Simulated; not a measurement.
Base system: Rh in the fcc (Cu type) structure (space group Fm-3m, No. 225; a = 3.832 Å; relaxed with 0.1 eV smearing). Axes: x, y, z lie along the cube axes.

Computed with DFT with PBE, PAW potentials and a 420 eV plane-wave cutoff, no spin-orbit coupling.

Strains are applied to the cell and any free atomic positions relax.

One change was made to it. Results:

The shortest interatomic distance falls by 0.039 Å to 2.671 Å; the energy goes up by 6.5 meV/atom.

Q: Which of these changes matches the shifts?
(A) tensor shear ε_xy = +1.71 %
(B) tensor shear ε_xy = +1.43 %
(C) tensor shear ε_xy = +0.86 %
(D) tensor shear ε_xy = +0.29 %
(E) tensor shear ε_xy = +1.14 %

A: B, tensor shear ε_xy = +1.43 %. For comparison, the energy relative to the base in the other runs: tensor shear ε_xy = +0.86 % gives +2.4 meV/atom; tensor shear ε_xy = +1.71 % gives +9.3 meV/atom; tensor shear ε_xy = +1.14 % gives +4.1 meV/atom; tensor shear ε_xy = +0.29 % gives +0.3 meV/atom.

No phonon test of stability was made. The final runs are not spin-polarised.
